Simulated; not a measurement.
```xyz
2
Lattice="13.5000 0.0000 0.0000 0.0000 11.0000 0.0000 0.0000 0.0000 2.4761" Properties=species:S:1:pos:R:3 pbc="T T T"
Pt     5.5832     5.5000     0.0000
Pt     7.9168     5.5000     1.2380
```

These are PBE (plane waves to 420 eV, PAW) values and carry that method's errors. Mesh 1×1×116. Collinear spin, started with parallel moments, which vanish. It repeats along c; a and b span vacuum. A model structure. Only distortions within the start's symmetry and period were free. Pairing along the axis, which can open a gap, is among the distortions not tried. Values not marked SOC lack spin–orbit coupling.

**Question.** Say what this body is, and give its properties.

**Answer.** Free triangular strip chain of Pt atoms. A hypothetical model.
- PBE gap = none (under 0.01 eV)
- crossings of the Fermi level between Γ and the zone edge (49 points) = 7, each for both spins (ideal conductance 7 × 2e²/h)
